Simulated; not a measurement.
**BaHI: element substitutions**

The parent structure is BaHI (space group P4/nmm, No. 129; a = 4.740 Å, c = 7.819 Å).

Each row replaces one element on all its sites; cell and atoms are relaxed.

Computed with r2SCAN (PAW; 500 eV plane waves; no SOC).

```json
[
 {"case": "base", "band gap": "3.19 eV", "lattice parameter a": "4.740 Å", "smallest direct gap": "3.19 eV", "c/a ratio": "1.650"},
 {"case": "I → F", "band gap": "3.50 eV", "lattice parameter a": "3.919 Å", "smallest direct gap": "3.50 eV", "c/a ratio": "1.745"},
 {"case": "Ba → Sr", "band gap": "3.90 eV", "lattice parameter a": "4.291 Å", "smallest direct gap": "3.98 eV", "c/a ratio": "2.077"},
 {"case": "Ba → Ca", "band gap": "3.87 eV", "lattice parameter a": "4.018 Å", "smallest direct gap": "4.07 eV", "c/a ratio": "2.266"}
]
```

Spin-orbit coupling, missing from the scalar runs, can matter with I. Stability against distortions was not tested. As relaxed here, BaHF is a hypothetical phase, not in the database extracts checked. SrHI and CaHI kept the space group P4/nmm on relaxing, but their cells became markedly longer along c relative to a.
